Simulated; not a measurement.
# PBE against r2SCAN: RbCl, isotropic strain −0.84 %

The parent structure is RbCl in the rock salt structure (space group Fm-3m, No. 225; a = 6.6978 Å).

(Cell as relaxed with PBE.)

Levels (PAW): PBE (420 eV, no SOC); r2SCAN (500 eV, no spin-orbit coupling).

Each level relaxes its own structure.

```json
[
 {"base": "volume per atom", "PBE": "37.56 Å³", "r2SCAN": "36.16 Å³"},
 {"base": "lattice parameter a", "PBE": "6.698 Å", "r2SCAN": "6.614 Å"},
 {"base": "band gap", "PBE": "4.84 eV", "r2SCAN": "5.55 eV"}
]
```

Now apply this change: the cell is scaled by 0.9916 in all directions, atoms relaxed at fixed cell.

```csv
quantity,PBE,r2SCAN
electron mass,0.43 mₑ (at Γ),0.43 mₑ (at Γ)
band gap,4.91 eV,5.63 eV
pressure,0.39 GPa,0.46 GPa
shift of the gap caused by the change,+0.08 eV,+0.08 eV
```

PBE's band gap lies 0.72 eV below r2SCAN's; PBE's pressure lies 0.07 GPa below r2SCAN's; the two agree on the electron mass and shift of the gap caused by the change. Neither level is exact; r2SCAN is the comparison here, not a measurement.

Effective masses come from finite differences of ±0.01 Å⁻¹. No phonon test of stability was made.
